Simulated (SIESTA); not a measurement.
SIESTA run on a single layer of WS₂ with vacuum along c (3 atoms in the cell; P-6m2, lowered to P3m1 by the displaced starting atom): relaxation of the atoms.

Computed with LDA PW92, numerical atomic orbitals TZP, PseudoDojo LDA standard norm-conserving potentials (rewritten from UPF to PSML) (SIESTA).

The change in words: one atom moved by 0.15 angstrom; MD.TypeOfRun: default → Broyden; MD.Steps: default → 40; MD.MaxForceTol: default → 0.002 eV/Ang. Reference geometry:
```
WS2
1.0
    3.16760     0.00000     0.00000
   -1.58380     2.74322     0.00000
    0.00000     0.00000    16.86583
W S
1 2
Direct
  0.00000   0.00000   0.00000
  0.33333   0.66667   0.90800
  0.33333   0.66667   0.09200
```

Reference input (self-consistent single point, DFT, LDA PW92, numerical atomic orbitals TZP, PseudoDojo LDA standard norm-conserving potentials (rewritten from UPF to PSML)): XC.functional = LDA; XC.authors = PW92; potentials = PseudoDojo LDA standard; PAO.BasisSize = TZP; PAO.EnergyShift = 0.01 Ry; MeshCutoff = 400 Ry; kgrid.MonkhorstPack = 9 9 2; OccupationFunction = FD; ElectronicTemperature = 10 K; MaxSCFIterations = 150; SCF.Mixer.Method = Broyden; SCF.Mixer.Weight = 0.25. This run's input differs from it in these lines:

```diff
@@ -18,3 +18,3 @@
 %block AtomicCoordinatesAndAtomicSpecies
-     0.000000000    0.000000000    0.000000000  1
+     0.000000000    0.000000000    0.008894000  1
      0.333333000    0.666667000    0.908000000  2
@@ -42,2 +42,5 @@
 Diag.ParallelOverK           true
+MD.TypeOfRun                 Broyden
+MD.Steps                     40
+MD.MaxForceTol               0.002 eV/Ang
 WriteForces                  true
```

The program printed (abridged):

```
        iscf     Eharris(eV)        E_KS(eV)     FreeEng(eV)     dDmax    Ef(eV) dHmax(eV)
   scf:    1    -2642.505040    -2660.943121    -2660.943121  1.792813 -2.236623 20.401372
   scf:    2    -2660.179229    -2666.589221    -2666.589221  0.375138 -4.727898  5.862765
   scf:    3    -2667.218325    -2668.160510    -2668.160510  0.150140 -3.967584  2.376989
   scf:    4    -2668.476369    -2668.416914    -2668.416914  0.034388 -4.122587  0.923470
   scf:    5    -2668.487466    -2668.461966    -2668.461966  0.036178 -4.447939  0.222608
   [... 2 lines left out ...]
   scf:    8    -2668.465298    -2668.465479    -2668.465479  0.001920 -3.765014  0.056144
   scf:    9    -2668.465515    -2668.465542    -2668.465542  0.000750 -3.776212  0.013047
   scf:   10    -2668.465549    -2668.465548    -2668.465548  0.000236 -3.774634  0.000845
   scf:   11    -2668.465548    -2668.465548    -2668.465548  0.000034 -3.774723  0.000387
SCF Convergence by DM+H criterion
max |DM_out - DM_in|         :     0.0000337783
max |H_out - H_in|      (eV) :     0.0003869065
SCF cycle converged after 11 iterations

Using DM_out to compute the final energy and forces

siesta: E_KS(eV) =            -2668.4655

siesta: E_KS - E_eggbox =     -2668.4655

siesta: Atomic forces (eV/Ang):
     1   -0.000036    0.000019   -4.903141
     2    0.000012   -0.000007    2.051181
     3    0.000025   -0.000015    2.859415
   Tot    0.000000   -0.000003    0.007456
   Max    4.903141
   Res    2.011754    sqrt( Sum f_i^2 / 3N )
   Max    4.903141    constrained

Stress tensor Voigt[x,y,z,yz,xz,xy] (kbar):        8.32        8.32       -5.63        0.00       -0.00        0.00
(Free)E + p*V (eV/cell)    -2668.8012
Target enthalpy (eV/cell)    -2668.4655

   [... lines left out ...]
outcell: Cell volume (Ang**3)        :    146.5546
        iscf     Eharris(eV)        E_KS(eV)     FreeEng(eV)     dDmax    Ef(eV) dHmax(eV)
siesta: FreeEng =     -2668.836614
   [... lines left out ...]
siesta:     0.011372    0.000000   -0.000000
siesta:     0.000000    0.011372    0.000000
siesta:    -0.000000    0.000000   -0.000032

siesta: Cell volume =        146.554623 Ang**3

siesta: Pressure (static):
siesta:                Solid            Molecule  Units
siesta:          -0.00008245         -0.00008240  Ry/Bohr**3
siesta:          -0.00757034         -0.00756561  eV/Ang**3
siesta:         -12.12902411        -12.12143605  kBar
```

The run converged. 

Summary of the result:
Free energy E − TS: -2668.8366 eV
Top of the valence band (on the code's own zero): -4.94 eV
Gap on the k-point mesh: 1.74 eV
Pressure (cell held fixed; averaged over the cell with its vacuum, so not a bulk pressure): -1.21 GPa
Relaxation steps: 6

The starting cell comes from a database of computed structures (which also holds hypothetical and non-ambient phases and stackings), without a prior relaxation at this level. Its lattice was rescaled by up to half a per cent. For this run, on top of that: one atom moved by 0.15 angstrom. Spin-orbit coupling is off. Values carry the incompleteness of an atom-centred basis.

Cost on one core of a shared machine: roughly 2 min.
